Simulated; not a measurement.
Starting geometry of a relaxation of a model of amorphous Si48N64 on monolayer 1H MoS2 (0001), as a machine-learned potential (CHGNet) left it. It is a model cell: composition and starting density were chosen by hand.

```
Mo3N16S6Si12
1.0
    9.55396     0.00000     0.00000
    0.00000    11.03196     0.00000
    0.00000     0.00000    19.97683
Mo S Si N
12 24 48 64
Direct
  0.00008   0.16683   0.09420
  0.16638   0.41666   0.09307
  0.00193   0.66770   0.09332
  0.16731   0.91712   0.09408
  0.33317   0.16739   0.09315
  0.50045   0.41689   0.09270
  0.33359   0.66675   0.09312
  0.49892   0.91712   0.09245
  0.66791   0.16749   0.09304
  0.83383   0.41578   0.09353
  0.66512   0.66796   0.09248
  0.83328   0.91673   0.09286
  0.16545   0.08359   0.01605
  0.99959   0.33313   0.01512
  0.16628   0.58360   0.01473
  0.00177   0.83402   0.01507
  0.50125   0.08617   0.01502
  0.33323   0.33424   0.01432
  0.49986   0.58339   0.01410
  0.33214   0.83258   0.01507
  0.83499   0.08351   0.01486
  0.66750   0.33435   0.01464
  0.83266   0.58325   0.01521
  0.66514   0.83439   0.01379
  0.16765   0.08386   0.17257
  0.00005   0.33433   0.17243
  0.16731   0.58324   0.17147
  0.00034   0.83352   0.17157
  0.50047   0.08328   0.17077
  0.33401   0.33308   0.17087
  0.50092   0.58349   0.17153
  0.33434   0.83317   0.17213
  0.83301   0.08272   0.17128
  0.66683   0.33404   0.17174
  0.83298   0.58404   0.17114
  0.66467   0.83385   0.17057
  0.40522   0.29133   0.33955
  0.41287   0.69576   0.78144
  0.13334   0.27299   0.56761
  0.46011   0.14180   0.88077
  0.41825   0.88554   0.66535
  0.64374   0.19615   0.36835
  0.99356   0.46435   0.46575
  0.59820   0.24088   0.79034
  0.18127   0.54372   0.34177
  0.97343   0.62749   0.71841
  0.89423   0.90743   0.72137
  0.92809   0.71011   0.52707
  0.39324   0.15594   0.63691
  0.71414   0.03775   0.81546
  0.11926   0.38637   0.70107
  0.09772   0.11215   0.67852
  0.19446   0.78668   0.34335
  0.94704   0.83370   0.83578
  0.43598   0.56284   0.36423
  0.46163   0.36465   0.45036
  0.14033   0.99805   0.39604
  0.69340   0.45426   0.51465
  0.73137   0.05942   0.51501
  0.26602   0.23619   0.76441
  0.32875   0.12590   0.48787
  0.93505   0.75692   0.36800
  0.64334   0.77375   0.33551
  0.24861   0.85818   0.52880
  0.65519   0.76139   0.85426
  0.43435   0.92532   0.82356
  0.87062   0.60115   0.90414
  0.48820   0.40249   0.70091
  0.52337   0.88990   0.46994
  0.44333   0.00068   0.36759
  0.14920   0.56395   0.59027
  0.25002   0.54099   0.77092
  0.43609   0.63379   0.64169
  0.64231   0.28862   0.59082
  0.42746   0.62287   0.50309
  0.66565   0.05944   0.66235
  0.73353   0.55178   0.63536
  0.87812   0.12515   0.40956
  0.68659   0.81922   0.60265
  0.03480   0.01784   0.53538
  0.12932   0.28792   0.41769
  0.72189   0.61215   0.43388
  0.10445   0.83078   0.63634
  0.70412   0.52607   0.78379
  0.38873   0.78372   0.49025
  0.60600   0.62668   0.36478
  0.49229   0.02325   0.64371
  0.27916   0.94219   0.34827
  0.27172   0.87202   0.61456
  0.94828   0.76779   0.75533
  0.55598   0.52229   0.65273
  0.51032   0.27522   0.65122
  0.64522   0.15674   0.86438
  0.06796   0.14439   0.39057
  0.13103   0.40854   0.61611
  0.15730   0.23329   0.85146
  0.85494   0.71903   0.44648
  0.34125   0.62825   0.71190
  0.30483   0.39150   0.73414
  0.09297   0.43796   0.39180
  0.44852   0.03075   0.45712
  0.79698   0.69342   0.59073
  0.65625   0.90877   0.52867
  0.80163   0.15894   0.33516
  0.79520   0.50519   0.85323
  0.30805   0.20287   0.56176
  0.30405   0.62423   0.83601
  0.55833   0.33824   0.37865
  0.87590   0.97108   0.80183
  0.32632   0.59880   0.57471
  0.42092   0.22464   0.80900
  0.33883   0.44858   0.31919
  0.61367   0.90786   0.83281
  0.55721   0.87938   0.38352
  0.56506   0.34354   0.51779
  0.05580   0.32144   0.49502
  0.80602   0.79364   0.31684
  0.27560   0.12676   0.69954
  0.04043   0.58347   0.52075
  0.07590   0.16568   0.86870
  0.82287   0.75322   0.88192
  0.06089   0.66539   0.32807
  0.75561   0.92001   0.66456
  0.04805   0.84391   0.54940
  0.59462   0.66146   0.79506
  0.61130   0.59754   0.50390
  0.31437   0.25863   0.42844
  0.76479   0.41458   0.59096
  0.36282   0.01323   0.87897
  0.71512   0.14279   0.59037
  0.80934   0.56137   0.71236
  0.68027   0.12436   0.74140
  0.06960   0.24572   0.72597
  0.81241   0.47422   0.45019
  0.30814   0.66893   0.35438
  0.05223   0.13624   0.59396
  0.60981   0.39154   0.76589
  0.04451   0.95753   0.68340
  0.19245   0.00791   0.48812
  0.39193   0.51008   0.44547
  0.48653   0.13688   0.33058
  0.70374   0.15354   0.44847
  0.39276   0.85363   0.75179
  0.07386   0.67365   0.64685
  0.89989   0.03376   0.48343
  0.05959   0.86275   0.38853
  0.52676   0.77021   0.63482
  0.07729   0.51141   0.74928
```

Method: PBE, scalar-relativistic without spin-orbit coupling (plane waves to 420 eV, PAW). Sampling: the zone centre alone; Fermi-Dirac width 0.05 eV; no spin polarisation. The cell is held.

Bonds are counted up to Mo-Mo 3.04 Å, Mo-S 2.67 Å, Mo-Si 2.74 Å, Mo-N 2.48 Å, S-S 2.46 Å, S-Si 2.53 Å, S-N 2.11 Å, Si-Si 2.60 Å, Si-N 2.14 Å, N-N 1.70 Å. Two atoms other than N that share two N neighbours don't count as bonded, nor two that share one unless they lie closer than Mo-Mo 2.95 Å, Mo-S 2.60 Å, Mo-Si 2.66 Å, S-S 2.25 Å, S-Si 2.31 Å, Si-Si 2.38 Å.

Question: What does the relaxation do?

Answer: The energy falls by 28 meV/atom in 30 steps, and the largest force component goes from 1.63 to 0.005 eV/Å. The run converged. Stress components of up to 3.8 GPa stay. Mean coordination at one set of cut-offs (Si counts N alone; crystal and film together): S 3.04 to 3.08, Si 3.90 to 3.85, N 2.94 to 2.89. A later run seeded with moments lost them.

Question: How do the atoms move (Å, apart from the cell's own change and a common shift)?

Answer: 
```csv
atom,dx,dy,dz
N120,-1.10,0.91,0.07
Si65,0.98,-0.21,-0.85
Si37,0.32,0.35,-0.90
N96,-0.80,0.36,0.48
Si54,0.45,0.26,0.69
S14,-0.55,0.64,-0.10
S29,-0.55,0.62,-0.15
S16,-0.56,0.63,-0.04
S36,-0.56,0.62,-0.04
Mo2,-0.54,0.63,-0.13
S18,-0.52,0.64,-0.12
S33,-0.53,0.63,-0.07
S22,-0.54,0.62,-0.09
S15,-0.54,0.62,-0.11
S30,-0.57,0.58,-0.13
Mo5,-0.53,0.60,-0.17
S27,-0.55,0.60,-0.10
Mo10,-0.54,0.61,-0.08
Mo3,-0.55,0.59,-0.10
Mo9,-0.53,0.60,-0.12
Mo12,-0.54,0.60,-0.03
Mo1,-0.53,0.61,-0.08
Mo6,-0.54,0.60,-0.07
S19,-0.52,0.62,-0.05
Mo7,-0.53,0.60,-0.06
S28,-0.52,0.61,-0.07
S25,-0.50,0.62,-0.12
S32,-0.51,0.62,-0.10
S13,-0.55,0.58,-0.10
S31,-0.55,0.58,-0.05
S26,-0.51,0.61,-0.09
Mo8,-0.52,0.60,-0.12
Mo11,-0.53,0.60,-0.02
S17,-0.50,0.58,-0.21
S34,-0.55,0.58,-0.08
S20,-0.54,0.58,-0.08
Mo4,-0.52,0.59,-0.08
S35,-0.52,0.60,-0.06
S23,-0.54,0.57,-0.06
S21,-0.51,0.59,-0.05
S24,-0.49,0.57,-0.05
N141,0.46,-0.51,-0.16
N131,0.29,-0.56,-0.07
N129,0.35,-0.46,-0.01
N113,0.42,-0.33,-0.22
N107,0.44,-0.32,0.05
N90,-0.41,-0.34,-0.10
Si66,0.44,-0.31,-0.07
Si38,0.40,-0.34,-0.01
N133,0.35,-0.29,0.26
N125,0.38,-0.28,-0.14
N138,0.25,-0.36,0.20
Si40,0.18,-0.41,0.14
N121,0.43,-0.13,-0.02
Si52,0.25,-0.32,0.15
Si84,0.26,-0.34,-0.01
N143,0.25,-0.34,0.03
N118,0.26,-0.30,0.09
Si77,0.22,-0.34,-0.03
N105,0.37,-0.11,-0.07
Si63,0.28,-0.12,0.23
N111,0.03,-0.25,0.29
N104,0.26,0.28,-0.03
N127,0.11,-0.30,0.20
Si56,0.04,-0.31,-0.18
Si60,0.26,-0.25,0.00
N136,0.14,-0.25,0.21
Si41,0.22,-0.27,0.05
N98,0.23,-0.26,0.00
Si83,0.20,-0.26,0.09
Si49,0.19,-0.28,0.04
N99,0.21,-0.27,0.03
Si67,0.28,-0.16,0.06
N87,0.19,-0.27,0.00
N110,0.14,-0.30,0.03
Si72,0.26,-0.20,0.07
N115,0.09,-0.28,-0.14
N144,0.18,-0.24,0.13
N106,0.11,-0.28,0.13
N135,0.18,-0.04,0.27
Si73,0.20,-0.26,-0.01
N148,0.25,-0.17,0.12
N142,0.12,-0.28,-0.11
N93,0.11,-0.30,0.02
Si51,0.16,-0.22,0.16
N128,0.09,-0.29,-0.10
Si53,0.19,-0.06,0.25
N91,0.21,-0.23,0.01
N147,0.19,-0.25,0.00
N108,-0.02,-0.19,-0.25
Si50,0.23,-0.20,-0.03
N102,0.16,-0.26,0.02
N103,0.20,-0.24,0.03
Si81,0.24,-0.19,0.05
N101,0.18,-0.21,0.14
N114,0.11,-0.26,0.12
N109,0.29,-0.07,0.05
N85,0.13,-0.24,0.12
Si71,0.13,-0.25,0.08
Si47,0.16,-0.22,0.12
Si68,0.19,-0.22,-0.01
N95,0.04,-0.25,0.15
Si79,0.20,-0.22,0.03
N137,0.11,-0.27,0.06
N140,0.15,-0.25,-0.04
Si70,0.23,-0.17,0.04
Si75,0.09,-0.27,0.00
N89,0.18,-0.22,0.07
Si58,0.07,-0.27,-0.08
Si46,0.09,-0.27,0.05
Si44,0.08,-0.26,0.09
Si69,0.13,-0.23,0.11
Si42,0.13,-0.20,-0.15
N124,0.17,-0.21,0.08
Si74,0.07,-0.25,-0.10
Si82,0.17,-0.21,0.04
N92,0.15,-0.23,0.00
N119,0.15,-0.22,0.07
Si43,0.16,-0.22,0.04
N123,0.23,-0.14,-0.02
Si39,0.11,-0.22,0.10
N116,0.17,-0.19,0.07
N139,0.15,-0.20,0.08
N126,0.11,-0.24,0.00
Si48,0.15,-0.22,0.02
N112,0.14,0.18,-0.13
N88,0.17,-0.14,0.14
Si61,0.15,-0.19,0.09
N100,0.21,-0.15,0.05
N86,0.21,-0.14,0.03
Si76,0.17,-0.19,-0.01
N134,0.16,-0.19,0.04
N122,0.24,-0.04,0.08
Si59,0.12,-0.21,-0.06
N97,0.15,-0.20,-0.01
Si80,0.11,-0.20,0.08
Si64,0.16,-0.16,0.06
N130,0.06,-0.21,-0.05
Si45,0.18,-0.03,0.12
N132,0.09,-0.19,0.02
N145,0.16,-0.09,0.07
Si55,0.17,-0.07,0.06
N94,0.13,-0.12,0.06
Si57,0.14,-0.09,0.07
N117,0.15,-0.05,-0.06
Si62,0.13,-0.08,-0.02
N146,0.09,-0.07,0.09
Si78,0.10,-0.01,-0.07
```
